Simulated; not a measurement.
How far PBE and PBEsol part for InAs, x(Cd) = 0.5, 4 atoms, P-4m2

The reference is InAs in the zinc blende structure (space group F-43m, No. 216; a = 6.1863 Å).

(Cell as relaxed with PBE.)

Levels (PAW): PBE (420 eV, no SOC); PBEsol (420 eV, spin-orbit coupling left out).

Each level relaxes its own structure.

| base | PBE | PBEsol |
|---|---|---|
| volume per atom | 29.59 Å³ | 28.19 Å³ |
| lattice parameter a | 6.186 Å | 6.087 Å |
| band gap | zero | zero |

It is then changed as follows: a fraction x = 0.5 of the In sites is given to Cd, ordered in a cell of 4 atoms (starting symmetry P-4m2) and fully relaxed.

| quantity | PBE | PBEsol |
|---|---|---|
| shortest interatomic distance | 2.658 Å | ? |
| deviation of the volume from the linear (Vegard-type) interpolation | 0.0 % | ? |
| mixing energy (to 0.01 eV only: unlike meshes or grids) (against an end that may be hypothetical) | -0.01 eV/atom | ? |

Predict the PBEsol column.


- shortest interatomic distance, PBEsol: 2.616 Å
- deviation of the volume from the linear (Vegard-type) interpolation, PBEsol: -0.2 %
- mixing energy (to 0.01 eV only: unlike meshes or grids) (against an end that may be hypothetical), PBEsol: -0.01 eV/atom

PBE's shortest interatomic distance lies 0.042 Å above PBEsol's (1.6 %); PBE's deviation of the volume from the linear lies 0.11 % above PBEsol's; the two agree on the mixing energy. Neither level is exact; PBEsol is the comparison here, not a measurement.

These are small ordered cells, not random alloys; other orderings at the same x differ. No phonon test of stability was made. All final runs are without spin polarisation. An odd electron count without spin: CdInAs2 and CdAs. A zero or small gap of InAs can be the functional's error rather than a property of the material.
